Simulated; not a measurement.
Input and output of a self-consistent single point for MnIr (P4mm, 2 atoms in the cell) (unnamed code).

Computed with PBEsol, default PAW files made with PBE (plane waves; the unnamed code).

```xyz
2
Lattice="2.6550 0.0000 0.0000 0.0000 2.6550 0.0000 0.0000 0.0000 3.6535" Properties=species:S:1:pos:R:3 pbc="T T T"
Mn     1.3275     1.3275     1.8767
Ir     0.0000     0.0000     0.0000
```
Moments meant for the start (each program seeds them in its own way; μB, in the order of the atoms Mn Ir): 4.0 0.0.

Reference input (self-consistent single point, DFT, PBEsol, plane waves, default PAW files made with PBE): basis.ecutwfc = 420 eV; kpoints.mp_grid.grid = 12 12 9; hamiltonian.xc = pbesol; hamiltonian.pseudopotentials = {kind: paw} (the program's default PAW files); magnetization.spin_polarized = true; scf.occupations.method = fermi_dirac; scf.occupations.width = 0.1 eV. This run's input differs from it in these lines:

Unnamed-code input:
```diff
@@ -11,3 +11,3 @@
 kpoints:
-  mp_grid: { grid: [12, 12, 9] }
+  mp_grid: { grid: [20, 20, 15] }
 hamiltonian:
@@ -18,3 +18,3 @@
 scf:
-  occupations: { method: fermi_dirac, width: 0.1 eV }
+  occupations: { method: cold, width: 0.3 eV }
 output:
```

The program printed (abridged):

```
SCF iter   1: F=—  HF=-15669.977062 eV  |F-HF|=—  |Δ(HF+E_count)|=         —  Δρ=2.27e-1 (↑2.27e-1 ↓1.21e-1)  dr2=3.04e0  dr2_m=6.95e0  M=1.291 μB ∫|m|=1.580 μB  β_m=0.30  ethr=3.10e-3  ⟨swp⟩=4.1  Hψ=83615  notcnv=0
Mixer restart at iter 1: flushing history
all-band conjugate gradients solve this SCF's bands
preconditioner: auto → none
   [... lines left out ...]
SCF iter  18: F=—  HF=-15668.060861 eV  |F-HF|=—  |Δ(HF+E_count)|=   6.25e-9  S|Δr|=    0.00e0  Δρ=1.18e-5 (↑1.18e-5 ↓4.87e-6)  dr2=2.13e-8  dr2_m=8.99e-9  M=1.166 μB ∫|m|=1.489 μB  β_m=0.85  ethr=7.74e-11  ⟨swp⟩=3.6  Hψ=67714  notcnv=0
SCF iter  19: F=-15668.060861 eV  HF=-15668.060861 eV  |F-HF|=3.37e-9  |Δ(HF+E_count)|=  8.19e-10  S|Δr|=    0.00e0  Δρ=3.55e-6 (↑2.14e-6 ↓3.55e-6)  dr2=4.22e-9  dr2_m=1.38e-9  M=1.165 μB ∫|m|=1.489 μB  ethr=6.67e-11  ⟨swp⟩=3.2  Hψ=64534  notcnv=0
SCF 1 converged in 19 iterations: F = -15668.060861 eV  dr2 = 4.22e-9
Stability not checked (fill_not_monotonic)
Magnetization: 1.1655 μB (16.5827 up, 15.4173 down)
Absolute magnetization: 1.4912 μB (∫|ρ↑−ρ↓|, with the PAW one-centre terms)
Spin contamination: 0.0873 ħ² per cell (⟨S²⟩ above its minimum at these occupations)
Per-site moments (μB) at R_I (Å): [(1.283566185986427, 1.066228226892558), (-0.12373250325281347, 1.066228226892558)]
Free energy (F): -15668.060861 eV
Internal energy: -15668.071244 eV  (E = F + TS)
E sigma→0 (E₀):  -15668.064322 eV
Entropy (-TS):   0.010383 eV (5.191 meV/atom)
Fermi energy:    22.309941 eV
   [... lines left out ...]
  atom   2  Ir     0.00000000     0.00000000     0.28618683
--- Stress (GPa, compression-positive) ---
      -10.333355       0.000000      -0.000000
        0.000000     -10.333355       0.000000
       -0.000000       0.000000      -9.311615
  P = ⅓ Tr σ = -9.9928 GPa (-99.928 kbar)
  The stress holds the Pulay correction. Without it, at fixed plane waves, as pw.x and ABINIT print it: P = -10.0486 GPa
```

The run converged in 19 iterations. Against the reference run the free energy goes up by 17.2 meV/atom, the pressure goes from -9.54 to -9.99 GPa, the largest force goes from 0.277 to 0.286 eV/Å and the size of the net moment moves little (0.59 to 0.58 μB/atom).

The starting cell comes from a database of computed structures (which also holds hypothetical and non-ambient phases and stackings), without a prior relaxation at this level. Its lattice was rescaled by up to half a per cent. One atom was moved a little off its site on purpose. With one magnetic atom in the cell only a parallel order is possible. With a pressure of about -10 GPa the cell is away from its equilibrium volume at this level. The unnamed code's pressure includes its estimate of the finite-basis (Pulay) stress.

Cost on one core of a shared machine: roughly 90 s.
